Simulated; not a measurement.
TiB2: element substitutions

Consider TiB$_{2}$ (space group P6/mmm, No. 191; a = 3.0174 Å, c = 3.1851 Å).

Each row replaces one element on all its sites; cell and atoms are relaxed.

Levels (PAW): PBEsol (420 eV, no spin-orbit coupling); r2SCAN (500 eV, no SOC).

Pressures by level, all at the geometries relaxed with PBEsol:

```csv
case,PBEsol,r2SCAN
base,0.0 GPa,4.1 GPa
Ti → Zr,0.0 GPa,5.1 GPa
Ti → Cr,0.0 GPa,15.0 GPa
```

The magnetic state is the one reached from the starting moments; the real material's order can differ, and small cells can't hold many antiferromagnetic ones. Single points use the geometry relaxed with PBEsol. Their cutoffs differ, which shifts pressures a little. All three are metals, run on k-meshes of 13×13×10 (TiB2), 17×17×13 (ZrB2) and 18×18×16 (CrB2). Whether these cells are dynamically stable was not tested. The r2SCAN pressure of CrB2 belongs to a ferromagnetic state with 1.9 µB per cell; antiferromagnetic order was not tried. Spin-polarised in the final run: PBEsol CrB2 and r2SCAN CrB2; the other runs are not.
